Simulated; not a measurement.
A hypothetical phase is included: elements placed on a structure type, which no database files for this compound.

By PBEsol, the system below comes out a metal.

**Open channels of Co (Pm-3m, simple cubic, 1 atom a cell, 12.4 Å³ an atom, -4 GPa at this level) against energy**

All values below come from PBEsol (plane waves, PAW).

Direction: normal of (110); mesh across the current 40×28; rigid bands, no spin-orbit coupling. The ferromagnetic order is imposed.

```json
[
 {"E − E_F (eV)": "-1.4", "G/A (10¹⁵ S/m²)": "2.5"},
 {"E − E_F (eV)": "-1.2", "G/A (10¹⁵ S/m²)": "…"},
 {"E − E_F (eV)": "-1.0", "G/A (10¹⁵ S/m²)": "1.7"},
 {"E − E_F (eV)": "-0.8", "G/A (10¹⁵ S/m²)": "1.7"},
 {"E − E_F (eV)": "-0.6", "G/A (10¹⁵ S/m²)": "1.9"},
 {"E − E_F (eV)": "-0.4", "G/A (10¹⁵ S/m²)": "1.9"},
 {"E − E_F (eV)": "-0.2", "G/A (10¹⁵ S/m²)": "1.9"},
 {"E − E_F (eV)": "0.0", "G/A (10¹⁵ S/m²)": "1.8"},
 {"E − E_F (eV)": "0.2", "G/A (10¹⁵ S/m²)": "1.5"},
 {"E − E_F (eV)": "0.4", "G/A (10¹⁵ S/m²)": "1.9"},
 {"E − E_F (eV)": "0.6", "G/A (10¹⁵ S/m²)": "2.0"},
 {"E − E_F (eV)": "0.8", "G/A (10¹⁵ S/m²)": "1.9"},
 {"E − E_F (eV)": "1.0", "G/A (10¹⁵ S/m²)": "1.8"},
 {"E − E_F (eV)": "1.2", "G/A (10¹⁵ S/m²)": "1.5"},
 {"E − E_F (eV)": "1.4", "G/A (10¹⁵ S/m²)": "1.2"}
]
```

**Question.** What belongs in the gaps?

**Answer.** 
- -1.2, G/A (10¹⁵ S/m²): 2.1
